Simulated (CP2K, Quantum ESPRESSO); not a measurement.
A CP2K input for a self-consistent single point of Os (P-1, 2 atoms in the cell) (DFT PBE, GPW, DZVP-MOLOPT-SR-GTH basis, GTH-PBE potentials (GTH_POTENTIALS)):

```
&GLOBAL
  PROJECT scf
  RUN_TYPE ENERGY_FORCE
  PRINT_LEVEL LOW
&END GLOBAL
&FORCE_EVAL
  METHOD Quickstep
  STRESS_TENSOR ANALYTICAL
  &DFT
    BASIS_SET_FILE_NAME BASIS_MOLOPT
    POTENTIAL_FILE_NAME GTH_POTENTIALS
    &QS
      METHOD GPW
      EPS_DEFAULT 1E-10
    &END QS
    &MGRID
      CUTOFF 500
      REL_CUTOFF 50
      NGRIDS 5
    &END MGRID
    &SCF
      SCF_GUESS ATOMIC
      EPS_SCF 1E-7
      MAX_SCF 100
      ADDED_MOS 6
      &DIAGONALIZATION
        ALGORITHM STANDARD
      &END DIAGONALIZATION
      &MIXING
        METHOD BROYDEN_MIXING
        ALPHA 0.2
        NBUFFER 10
      &END MIXING
      &SMEAR ON
        METHOD FERMI_DIRAC
        ELECTRONIC_TEMPERATURE [K] 1160.45
      &END SMEAR
    &END SCF
    &KPOINTS
      SCHEME MONKHORST-PACK 9 9 5
    &END KPOINTS
    &XC
      &XC_FUNCTIONAL PBE
      &END XC_FUNCTIONAL
    &END XC
    &PRINT
      &MO
        EIGENVALUES T
        OCCUPATION_NUMBERS T
        NDIGITS 8
        FILENAME mo
        &EACH
          QS_SCF 0
        &END EACH
        ADD_LAST NUMERIC
      &END MO
      &MULLIKEN OFF
      &END MULLIKEN
    &END PRINT
  &END DFT
  &SUBSYS
    &CELL
      A 2.74613000 0.00000000 0.00000000
      B -1.37306500 2.37821800 0.00000000
      C 0.00000000 0.00000000 4.32631000
      PERIODIC XYZ
    &END CELL
    &COORD
      Os      -0.00617742     1.57030643     1.09631724
      Os       1.37924242     0.80791157     3.22999276
    &END COORD
    &KIND Os
      BASIS_SET DZVP-MOLOPT-SR-GTH
      POTENTIAL GTH-PBE-q16
    &END KIND
  &END SUBSYS
  &PRINT
    &FORCES ON
    &END FORCES
    &STRESS_TENSOR ON
    &END STRESS_TENSOR
  &END PRINT
&END FORCE_EVAL
```

**Question.** Give the Quantum ESPRESSO input for the same structure, mesh, smearing and functional.

**Answer.** One input that does it (others would too):

```fortran
&CONTROL
 calculation = 'scf'
 prefix = 'run'
 outdir = './work'
 pseudo_dir = './'
 tprnfor = .true.
 tstress = .true.
/
&SYSTEM
 ibrav = 0
 nat = 2
 ntyp = 1
 ecutwfc = 40
 ecutrho = 320
 occupations = 'smearing'
 smearing = 'fd'
 degauss = 0.0073499
/
&ELECTRONS
 conv_thr = 1.0e-11
 mixing_beta = 0.3
/
ATOMIC_SPECIES
Os   190.2300  os_pbe_v1.2.uspp.F.UPF
ATOMIC_POSITIONS {crystal}
Os    0.327894000    0.660287000    0.253407000
Os    0.672106000    0.339713000    0.746593000
K_POINTS {automatic}
9 9 5  0 0 0
CELL_PARAMETERS {angstrom}
   2.746130000     0.000000000     0.000000000
  -1.373065000     2.378218000     0.000000000
   0.000000000     0.000000000     4.326310000
```

Basis settings and potentials, where a program has them, do not carry over. This input uses DFT, PBE, plane waves, GBRV 1.5 ultrasoft (PBE) pseudopotentials.

The starting cell comes from a database of computed structures (which also holds hypothetical and non-ambient phases and stackings), without a prior relaxation at this level. Its atoms were displaced at random from the sites of space group no. 194.
